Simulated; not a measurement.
## Band gap of BaO₂ (I4/mmm, No. 139) at several levels of theory

No measured value is used here.

```tsv
level (code)	value (eV)	cell (Å³/atom)
LDA	___	15.43
PBEsol	2.13	16.52
PBEsol+SOC	2.12 (direct)	16.52
B3LYP (VWN-RPA form)	___	16.52
HSE06	___	16.55
PBE0	4.53	16.03
G0W0@HSE06	5.21 ± 0.006	16.52
G0W0@HSE06+SOC	5.20 ± 0.006	16.52
G0W0@PBEsol	4.54 ± 0.005	16.52
G0W0@PBEsol+SOC	4.53 ± 0.005	16.52
```

Problem. Fill in the missing entries.

Solution. 
- LDA, value (eV): 1.93
- B3LYP (VWN-RPA form), value (eV): 4.31
- HSE06, value (eV): 3.72

Computed values are for a static lattice. Spin–orbit coupling is included only where a level's name says +SOC; with heavier elements it mostly lowers gaps and can invert bands.  A ± on a computed value is a rough bar: the spread of its extrapolation, a floor set from checks against published values, or a statistical error. LDA, HSE06, PBE0: the gap is read on the k mesh or supercell of the run alone and can be too large. G0W0@HSE06, G0W0@HSE06+SOC: GW on a hybrid start was not checked against another program. Values are at the measured cell; LDA at the level's own relaxed cell; HSE06 at the level's own equilibrium cell; PBE0 at the PBEsol cell. Cutoffs and k meshes differ between the levels. The program's density-functional and Hartree–Fock values are scalar-relativistic unless marked +SOC, with PAW data made under PBE.
